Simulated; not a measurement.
Structure of amorphous Sn30O60 (periodic cell):

```xyz
90
Lattice="10.6221 -0.0640 0.0190 -0.0640 10.5535 -0.0631 0.0190 -0.0631 10.3911" Properties=species:S:1:pos:R:3 pbc="T T T"
Sn    10.1001     2.9081     9.4395
Sn     8.2355     8.5332     0.5467
Sn     3.3800     1.7837     2.4692
Sn     2.9899     8.6117     7.6982
Sn    10.1304     3.5286     5.9088
Sn     7.1225     1.6375     7.7910
Sn     2.6588     5.3319     7.4156
Sn     9.2931     5.9513     3.0203
Sn     4.5728     2.7505     5.6659
Sn     1.0347     6.9923     5.1511
Sn     4.4420     6.7549     4.8413
Sn    10.1784     2.3008     2.8602
Sn     9.1817     6.0503     8.4160
Sn     5.0625    10.0067     5.1989
Sn     9.4776     9.9333     7.6489
Sn     6.5668     8.1720     7.9195
Sn     2.0885     1.7849     8.0945
Sn     2.6184     4.7695     2.3650
Sn     7.0093     4.6617     6.4248
Sn     6.6050     0.9041     2.6696
Sn     7.4536     3.8247     0.5010
Sn     0.6818    10.3434     0.3620
Sn     0.7526     6.5812     0.2818
Sn     4.6632     3.1410     9.5975
Sn     5.9635     4.5297     3.1900
Sn     1.3213     0.2153     5.3120
Sn     4.0556    10.1347    10.2368
Sn     8.8742     9.8275     3.5576
Sn     2.5970     8.9648     2.6566
Sn     4.6202     6.6579     0.2801
O      0.8734     0.2325     7.3276
O      4.9358     1.2072     3.9702
O      1.0731     8.4171     1.2340
O      3.6632     3.2478     1.0319
O      2.6612     5.8889     0.6365
O      7.6151     5.2991     2.0371
O      2.8769     7.1487     6.2112
O      9.3198     2.9438     0.9961
O      0.9764     1.6138     9.8934
O      3.6103     6.7501     8.6859
O      2.5379     0.3531     3.7044
O      1.2462     8.8085     4.2280
O      0.2947     4.9565     9.4225
O      3.8483     1.2988     9.1018
O      9.7765     9.9432     5.4322
O      6.3620     5.9936     4.6560
O      4.8187     9.2200     8.5664
O      6.8033     9.8829     4.0232
O      2.9512     3.7206     8.5884
O      5.6807     4.8320    10.2368
O      4.2497     8.5798     3.8556
O      0.6965     6.9012     8.1592
O      6.3479     3.4318     4.8654
O      9.2935     6.8356    -0.0081
O      9.0630     5.2136     6.5613
O      6.9023     6.1185     7.8432
O      4.1784     4.9267     6.0551
O      7.7452    10.2247     1.4799
O      2.5362     6.3651     3.7355
O      6.5195     2.1841     9.7634
O      9.7247     9.4890     9.7734
O      3.1383     9.9516     6.1768
O     10.5252     0.2593     2.3038
O      8.8201     7.9994     2.4559
O      0.2677     1.9852     4.8113
O      0.4514     3.0177     7.6144
O      4.6927     5.8607     2.3202
O      9.7537     6.9200     4.6672
O      4.0047     8.4663     1.0421
O      5.5849     1.0425     6.4789
O      1.1465     5.0794     6.0036
O      2.7320     2.0868     6.1778
O      5.0060     0.6928     1.4048
O      2.5764     0.1683     1.2805
O      8.6741     7.9871     7.8137
O      6.4777     2.9116     2.0564
O      9.5650     4.0440     3.9227
O      8.4455     1.3471     3.5266
O      1.5283     2.9799     2.4765
O      6.5357     7.7768    10.0556
O      5.4562     8.1869     6.1787
O      8.4171     4.1723     9.1477
O      0.4088     5.6447     2.0457
O      0.7907     8.0826     7.2682
O      7.3762    10.1076     7.6024
O      8.2071     2.8456     6.5217
O      5.6868     3.3475     7.5355
O      2.2278     9.5751     9.3076
O      3.9252     3.5809     3.6337
O      9.0215     1.3015     8.6143
```

Method: PBE, scalar-relativistic without spin-orbit coupling (plane waves to 420 eV, PAW).

The cell was made by melting and quenching with the CHGNet potential and then relaxed with DFT. O atoms were pushed apart under 1.9 Å during the dynamics, to hinder bonds among them. The hot cell started wider than the set density and was brought back towards it in steps. It is the lowest in DFT energy of 4 quenches. It is a model cell: composition and starting density were chosen by hand, and all elements were melted together. No dispersion term was used. A short ab initio anneal came between quench and relaxation. Its density started from a set value of 6.39 and ended at 6.45 g/cm³. The simulated quench (nominally 170 K/ps over its main leg) is rapid and tends to freeze in more defects than a deposited or slowly cooled glass has. A cell of this size samples the disorder only roughly. Volume and shape were free in the relaxation. On a 2×2×2 Γ-centred mesh force components of up to 0.15 eV/Å stay, since the relaxation ran on the zone centre alone.

Bonds are counted up to Sn-Sn 3.06 Å, Sn-O 2.54 Å, O-O 1.58 Å. Two cations that share two anions don't count as bonded, nor two that share one unless they lie closer than Sn-Sn 2.97 Å.

### Question
Give the coordination numbers, mean bond lengths and angles.

### Answer

Mean coordination of Sn by anions: 6.03 (4 with 5, 21 with 6, 5 with 7)
Mean coordination of O: 3.05 (2 with 2, 53 with 3, 5 with 4)
Mean Sn-O bond: 2.135 Å (spread 0.089 Å, 181 counted)
Mean O-O bond: 1.483 Å (spread 0.000 Å, 1 counted)
Bond angle at Sn: mean 103.6°, spread 29.8°
Bond angle at O: mean 115.2°, spread 16.2°

### Question
List the pairs of like atoms that count as bonded by the rules above.

### Answer
O52-O84 (1.48 Å).
